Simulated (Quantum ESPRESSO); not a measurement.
Quantum ESPRESSO run on MoTe₂ (P1, 6 atoms in the cell): self-consistent single point.

Method of the run: PBE-D3(BJ), PSlibrary PAW (PBE) pseudopotentials (plane waves; Quantum ESPRESSO).

```xyz
6
Lattice="1.7600 -3.0484 0.0000 1.7600 3.0484 0.0000 0.0000 0.0000 13.9600" Properties=species:S:1:pos:R:3 pbc="T T T"
Te     1.7623     1.0239    12.2916
Te     1.7714    -1.0165     5.2358
Te     1.7979    -1.0284     1.7177
Te     1.7339     1.0308     8.6568
Mo     1.7230     0.9720     3.5473
Mo     1.7715    -0.9817    10.4308
```

Reference input (self-consistent single point, DFT, PBE, plane waves, PSlibrary PAW (PBE) pseudopotentials): ecutwfc = 55 Ry; ecutrho = 330 Ry; occupations = smearing; smearing = gauss; degauss = 0.00147 Ry; potentials = {Te: Te.pbe-n-kjpaw_psl.1.0.0.UPF, Mo: Mo.pbe-spn-kjpaw_psl.1.0.0.UPF}; K_POINTS = automatic 5 5 1 0 0 0; conv_thr = 1e-10 Ry; mixing_beta = 0.7. This run's input differs from it in these lines:

```diff
@@ -17,2 +17,5 @@
     degauss = 0.00147
+    vdw_corr = 'grimme-d3'
+    dftd3_version = 4
+    dftd3_threebody = .false.
 /
```

Output, abridged:

```
     Self-consistent Calculation

     iteration #  1     ecut=    55.00 Ry     beta= 0.70

     negative rho (up, down):  1.001E-05 0.000E+00

     total energy              =   -2177.83687252 Ry
     estimated scf accuracy    <       1.05712148 Ry

     iteration #  2     ecut=    55.00 Ry     beta= 0.70

     total energy              =   -2176.79926918 Ry
     estimated scf accuracy    <      16.63354404 Ry

     iteration #  3     ecut=    55.00 Ry     beta= 0.70

     total energy              =   -2178.36884054 Ry
     estimated scf accuracy    <       2.12312960 Ry

   [... 15 blocks of this kind left out ...]

     iteration # 19     ecut=    55.00 Ry     beta= 0.70

     total energy              =   -2178.58553755 Ry
     estimated scf accuracy    <          1.7E-10 Ry

     iteration # 20     ecut=    55.00 Ry     beta= 0.70
     End of self-consistent calculation

     the Fermi energy is    10.4456 ev

!    total energy              =   -2178.58553755 Ry
     estimated scf accuracy    <          8.0E-11 Ry
     smearing contrib. (-TS)   =      -0.00000000 Ry
     internal energy E=F+TS    =   -2178.58553755 Ry

     DFT-D3 Dispersion         =      -0.23666207 Ry

     convergence has been achieved in  20 iterations

     Forces acting on atoms (cartesian axes, Ry/au):

     atom    1 type  1   force =     0.00256286    0.00630256   -0.01774673
     atom    2 type  1   force =    -0.01672564   -0.01537066    0.07045901
     atom    3 type  1   force =    -0.01866332   -0.00753352   -0.00305434
     atom    4 type  1   force =     0.01048369    0.00548389   -0.01899733
     atom    5 type  2   force =     0.03535723    0.02350783   -0.06762921
   [... lines left out ...]

     Total force =     0.121750     Total SCF correction =     0.000058

          total   stress  (Ry/bohr**3)                   (kbar)     P=        9.29
  -0.00001985  -0.00005279  -0.00001458           -2.92       -7.77       -2.14
  -0.00005279   0.00005500  -0.00001830           -7.77        8.09       -2.69
  -0.00001458  -0.00001830   0.00015435           -2.14       -2.69       22.71

   JOB DONE.
```

The run converged in 20 iterations. Against the reference run the pressure goes from 4.38 to 0.93 GPa, the largest force hardly changes (2.055 to 2.053 eV/Å) and the gap on the mesh stays at 0.518 eV.

The starting cell has typed, rounded lattice constants, without a prior relaxation at this level. Its atoms were displaced at random from the sites of space group no. 194. Spin-orbit coupling is off. Forces in this geometry exceed 1 eV/Å.

Cost on one core of a shared machine: roughly 4 min.
